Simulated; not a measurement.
YN: transverse stress against strain

YN (rock salt, Fm-3m, 14.315 Å³/atom at rest, cube axes along x, y and z) under a strain ε along a cube axis (axis z), the other axes held. PBEsol in a plane-wave DFT program (PAW, default set), 420 eV, 12×12×12 Γ-centred mesh, Fermi-Dirac smearing 0.05 eV; ions are relaxed within the symmetry of each cell. Stress is positive for a compressed cell.

Here s stands for strain and y for stress xx.

```csv
strain (%),stress xx (GPa)
-3.00,?
-1.50,1.28
-1.00,0.85
-0.50,0.42
0.00,0.00
0.50,-0.41
1.00,-0.81
1.50,-1.21
```

**Question.** Fit y against s with a straight line, and predict the withheld value at s = -3.00.

**Answer.** Means: s 0, y 0.017. About the means, the sum of products is -5.8100 and the sum of squares of s is 7.0000; the slope is their ratio. Least squares gives y = 0.017 - 0.8300·s. Residuals (row less fit): 0.018, 0.003, -0.012, -0.017, -0.012, 0.003, 0.018; standard error 0.016 (degrees of freedom: 5). The slope gives the elastic constant C12 = 83 ± 0.6 GPa. At the withheld row, y = 0.017 - 0.8300 × (-3.0) = 2.507 GPa. The calculation gives 2.64 GPa, 0.133 GPa above the prediction (3.5 % of the range of y in the table). The row lies outside the fitted rows, so this is an extrapolation. From the scatter of the fitted rows alone, a prediction at this place has a standard error of 0.025 GPa, so the miss is 5.3 times that.

One order more, fitted to all 13 runs of the series, follows each within 0.01, so the miss is the next term of a smooth law. This level leaves no gap over 0.05 eV at strain -3.00, -1.50, -1.00, -0.50, where the mesh may be coarse. Rows are the converged runs of the series near zero and its far end; series whose fitted rows scatter by over a few per cent of the range, as at a crossing or softening among them, aren't shown in this form. Most that stay on the fit to the last digits aren't either.
